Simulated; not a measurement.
# Response to strain in CsBr

Base system: CsBr in the CsCl type structure (space group Pm-3m, No. 221).

```xyz
2
Lattice="4.3890 0.0000 0.0000 0.0000 4.3890 0.0000 0.0000 0.0000 4.3890" Properties=species:S:1:pos:R:3 pbc="T T T"
Cs     0.0000     0.0000     0.0000
Br     2.1945     2.1945     2.1945
```

Cartesian axes are those of the cell as printed.

Strains are applied to the cell and any free atomic positions relax; under biaxial strain the out-of-plane vector relaxes too.

The values are results of PBE/PAW, no SOC, not measurements.

Notes on the quantities. energy relative to the base: free energy F; in-plane stress: mean in-plane stress (compression positive).

| case | out-of-plane strain | energy relative to the base | smallest direct gap | in-plane stress |
|---|---|---|---|---|
| base | – | 0 meV/atom | 4.28 eV | – |
| biaxial strain −2.33 %, plane normal [001], relaxed out of plane | +1.02 % | +4.5 meV/atom | 4.35 eV | +0.8 GPa |
| biaxial strain +3.08 %, plane normal [001], relaxed out of plane | -0.90 % | +7.0 meV/atom | 4.00 eV | -0.8 GPa |
| biaxial strain +4.18 %, plane normal [001], relaxed out of plane | -1.14 % | +13 meV/atom | 3.90 eV | -1.1 GPa |
| biaxial strain −2.12 %, plane normal [110], relaxed out of plane | +1.71 % | +3.0 meV/atom | 4.31 eV | +0.6 GPa |
| biaxial strain −1.75 %, plane normal [110], relaxed out of plane | +1.42 % | +2.0 meV/atom | 4.31 eV | +0.5 GPa |
| biaxial strain +1.34 %, plane normal [110], relaxed out of plane | -1.03 % | +1.0 meV/atom | 4.21 eV | -0.3 GPa |
| biaxial strain +2.95 %, plane normal [110], relaxed out of plane | -2.31 % | +4.3 meV/atom | 4.12 eV | -0.5 GPa |
| isotropic strain +1.36 % | – | … | … | – |
| uniaxial strain ε_xx = +1.63 % | – | +0.9 meV/atom | 4.20 eV | – |

**Question.** Fill in the withheld entries from the trend.

**Answer.** 
- isotropic strain +1.36 %, energy relative to the base: +2.5 meV/atom
- isotropic strain +1.36 %, smallest direct gap: 4.14 eV

Stability against distortions was not tested.
